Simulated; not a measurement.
**ZnTe in the zinc blende structure (space group F-43m, No. 216)**

```cif
data_Te4Zn4
_chemical_formula_sum 'Te4 Zn4'
_space_group_name_H-M_alt 'F-43m'
_space_group_IT_number 216
_space_group_name_Hall 'F -4 2 3'
_cell_length_a 6.06583
_cell_length_b 6.06583
_cell_length_c 6.06583
_cell_angle_alpha 90.000
_cell_angle_beta 90.000
_cell_angle_gamma 90.000
loop_
_atom_site_label
_atom_site_type_symbol
_atom_site_symmetry_multiplicity
_atom_site_Wyckoff_symbol
_atom_site_fract_x
_atom_site_fract_y
_atom_site_fract_z
_atom_site_occupancy
Te1 Te 4 c 0.25000 0.25000 0.25000 1
Zn1 Zn 4 a 0.00000 0.00000 0.00000 1
```
(The calculation used a cell of 2 atoms; values per cell refer to that cell.)

Level of theory: PBEsol/PAW, without spin-orbit coupling, earlier PAW set. k-mesh 9×9×9 (Γ-centred); smearing 0.05 eV (Fermi–Dirac).

- Volume per atom: 27.90 Å³
- Density: 5.74 g/cm³
- Band gap: 1.23 eV, direct at Γ
- Electron mass (principal values): 0.083 mₑ
- Hole mass (degenerate bands, along [100]): 0.083, 0.43, 0.43 mₑ
- Lowest conduction-band minima above the VBM: Γ 1.23 eV; L along ⟨111⟩ 1.73 eV; a point along ⟨100⟩, about 0.9 Å⁻¹ from Γ 2.12 eV
- Total energy: -5091.657 eV/atom (σ→0; compares only within this code and set-up)

With Te present, leaving out spin-orbit coupling can change the band edges. Masses are band curvatures over ±0.01 Å⁻¹ around the edge. One number stands for values within 4 % of each other. Stability against distortions was not tested.
